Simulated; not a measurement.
Start of a relaxation of Ir-slab on hBN (a run towards one local minimum of the spacing) (the planes next to the gap being B/N below and Ir above; layers strained to one cell):

```yaml
crystal:
  lattice:
    - [7.52646, 0.00000, 0.00000]
    - [-3.76323, 6.51810, 0.00000]
    - [0.00000, 0.00000, 27.75100]
  atoms:
    - { symbol: B, position: [0.11111, 0.22222, 0.34233] }
    - { symbol: B, position: [0.11111, 0.55556, 0.34233] }
    - { symbol: B, position: [0.11111, 0.88889, 0.34233] }
    - { symbol: B, position: [0.44444, 0.22222, 0.34233] }
    - { symbol: B, position: [0.44444, 0.55556, 0.34233] }
    - { symbol: B, position: [0.44444, 0.88889, 0.34233] }
    - { symbol: B, position: [0.77778, 0.22222, 0.34233] }
    - { symbol: B, position: [0.77778, 0.55556, 0.34233] }
    - { symbol: B, position: [0.77778, 0.88889, 0.34233] }
    - { symbol: N, position: [0.22222, 0.11111, 0.34233] }
    - { symbol: N, position: [0.22222, 0.44444, 0.34233] }
    - { symbol: N, position: [0.22222, 0.77778, 0.34233] }
    - { symbol: N, position: [0.55556, 0.11111, 0.34233] }
    - { symbol: N, position: [0.55556, 0.44444, 0.34233] }
    - { symbol: N, position: [0.55556, 0.77778, 0.34233] }
    - { symbol: N, position: [0.88889, 0.11111, 0.34233] }
    - { symbol: N, position: [0.88889, 0.44444, 0.34233] }
    - { symbol: N, position: [0.88889, 0.77778, 0.34233] }
    - { symbol: Ir, position: [0.23810, 0.04762, 0.41800] }
    - { symbol: Ir, position: [0.38095, 0.47619, 0.41800] }
    - { symbol: Ir, position: [0.52381, 0.90476, 0.41800] }
    - { symbol: Ir, position: [0.66667, 0.33333, 0.41800] }
    - { symbol: Ir, position: [0.80952, 0.76190, 0.41800] }
    - { symbol: Ir, position: [0.95238, 0.19048, 0.41800] }
    - { symbol: Ir, position: [0.09524, 0.61905, 0.41800] }
    - { symbol: Ir, position: [0.42857, 0.28572, 0.49789] }
    - { symbol: Ir, position: [0.57143, 0.71429, 0.49789] }
    - { symbol: Ir, position: [0.71429, 0.14286, 0.49789] }
    - { symbol: Ir, position: [0.85714, 0.57143, 0.49789] }
    - { symbol: Ir, position: [0.00000, 0.00000, 0.49789] }
    - { symbol: Ir, position: [0.14286, 0.42857, 0.49789] }
    - { symbol: Ir, position: [0.28571, 0.85714, 0.49789] }
    - { symbol: Ir, position: [0.47619, 0.09524, 0.57778] }
    - { symbol: Ir, position: [0.61905, 0.52381, 0.57778] }
    - { symbol: Ir, position: [0.76191, 0.95238, 0.57778] }
    - { symbol: Ir, position: [0.90476, 0.38095, 0.57778] }
    - { symbol: Ir, position: [0.04762, 0.80952, 0.57778] }
    - { symbol: Ir, position: [0.19048, 0.23810, 0.57778] }
    - { symbol: Ir, position: [0.33333, 0.66667, 0.57778] }
    - { symbol: Ir, position: [0.23810, 0.04762, 0.65767] }
    - { symbol: Ir, position: [0.38095, 0.47619, 0.65767] }
    - { symbol: Ir, position: [0.52381, 0.90476, 0.65767] }
    - { symbol: Ir, position: [0.66667, 0.33333, 0.65767] }
    - { symbol: Ir, position: [0.80952, 0.76190, 0.65767] }
    - { symbol: Ir, position: [0.95238, 0.19048, 0.65767] }
    - { symbol: Ir, position: [0.09524, 0.61905, 0.65767] }
```

The numbers are results of PBE+D3(BJ) (plane waves to 420 eV, PAW), not measurements. Spin–orbit coupling is left out. Its k-point mesh 5×5×1, Fermi–Dirac width 0.05 eV. A dipole correction is on.

Held fixed: the whole cell; x and y of atoms 33, 34, 35, 36, 37, 38, 39, 40, 41, 42, 43, 44, 45, 46 are held; free forces relaxed under 0.02 eV/Å.

### Question
What does it relax into, and how much energy is released?

### Answer
The energy falls by 5.546 eV, and the end has space group P3, which the start had and the run cannot lower; the largest move of an atom within the cell is 0.664 Å (N17).

```yaml
crystal:
  lattice:
    - [7.52646, 0.00000, 0.00000]
    - [-3.76323, 6.51810, 0.00000]
    - [0.00000, 0.00000, 27.75100]
  atoms:
    - { symbol: B, position: [0.11150, 0.22251, 0.32069] }
    - { symbol: B, position: [0.11101, 0.55539, 0.31932] }
    - { symbol: B, position: [0.11101, 0.88850, 0.32069] }
    - { symbol: B, position: [0.44480, 0.22227, 0.31942] }
    - { symbol: B, position: [0.44461, 0.55562, 0.31932] }
    - { symbol: B, position: [0.44438, 0.88899, 0.31932] }
    - { symbol: B, position: [0.77773, 0.22253, 0.31942] }
    - { symbol: B, position: [0.77747, 0.55520, 0.31942] }
    - { symbol: B, position: [0.77749, 0.88899, 0.32069] }
    - { symbol: N, position: [0.22235, 0.11081, 0.32064] }
    - { symbol: N, position: [0.22243, 0.44444, 0.31900] }
    - { symbol: N, position: [0.22201, 0.77757, 0.31900] }
    - { symbol: N, position: [0.55571, 0.11117, 0.31842] }
    - { symbol: N, position: [0.55546, 0.44429, 0.31842] }
    - { symbol: N, position: [0.55556, 0.77799, 0.31900] }
    - { symbol: N, position: [0.88919, 0.11154, 0.32064] }
    - { symbol: N, position: [0.88883, 0.44454, 0.31842] }
    - { symbol: N, position: [0.88846, 0.77765, 0.32064] }
    - { symbol: Ir, position: [0.23833, 0.04881, 0.43719] }
    - { symbol: Ir, position: [0.38030, 0.47635, 0.43742] }
    - { symbol: Ir, position: [0.52365, 0.90396, 0.43742] }
    - { symbol: Ir, position: [0.66667, 0.33333, 0.43752] }
    - { symbol: Ir, position: [0.81048, 0.76167, 0.43719] }
    - { symbol: Ir, position: [0.95119, 0.18952, 0.43719] }
    - { symbol: Ir, position: [0.09604, 0.61970, 0.43742] }
    - { symbol: Ir, position: [0.42848, 0.28579, 0.51390] }
    - { symbol: Ir, position: [0.57210, 0.71413, 0.51379] }
    - { symbol: Ir, position: [0.71421, 0.14269, 0.51390] }
    - { symbol: Ir, position: [0.85731, 0.57152, 0.51390] }
    - { symbol: Ir, position: [0.00000, 0.00000, 0.51390] }
    - { symbol: Ir, position: [0.14203, 0.42790, 0.51379] }
    - { symbol: Ir, position: [0.28587, 0.85797, 0.51379] }
    - { symbol: Ir, position: [0.47619, 0.09524, 0.59108] }
    - { symbol: Ir, position: [0.61905, 0.52381, 0.59108] }
    - { symbol: Ir, position: [0.76190, 0.95238, 0.59108] }
    - { symbol: Ir, position: [0.90476, 0.38095, 0.59108] }
    - { symbol: Ir, position: [0.04762, 0.80952, 0.59108] }
    - { symbol: Ir, position: [0.19048, 0.23810, 0.59108] }
    - { symbol: Ir, position: [0.33333, 0.66667, 0.59096] }
    - { symbol: Ir, position: [0.23810, 0.04762, 0.66762] }
    - { symbol: Ir, position: [0.38095, 0.47619, 0.66757] }
    - { symbol: Ir, position: [0.52381, 0.90476, 0.66757] }
    - { symbol: Ir, position: [0.66667, 0.33333, 0.66761] }
    - { symbol: Ir, position: [0.80952, 0.76190, 0.66762] }
    - { symbol: Ir, position: [0.95238, 0.19048, 0.66762] }
    - { symbol: Ir, position: [0.09524, 0.61905, 0.66757] }
```
